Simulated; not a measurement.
Start from Ce in the fcc (Cu type) structure (space group Fm-3m, No. 225; a = 4.7508 Å; relaxed with 0.1 eV smearing). Axes: x, y, z lie along the cube axes.

Level of theory: PBE/PAW, scalar-relativistic without spin-orbit coupling, earlier PAW set.

A first run, uniaxial strain ε_yy = +1.17 %, gives secant values C11 ≈ 55 GPa and C12 ≈ 24 GPa from its stress. A second run applies biaxial strain +2.05 %, plane normal [001], relaxed out of plane.

**Question.** What does linear elasticity predict for −ε⊥/ε∥ in the second run, and what does the run give?

**Answer.** Linear elasticity: 2 C12/C11 = 0.87. The run gives 0.69; any difference comes from nonlinear terms at these strains and numerical noise.

The 4f electrons are in the valence with no U and their state was not checked, so volumes and moments can be off. No phonon test of stability was made. The final runs are not spin-polarised.
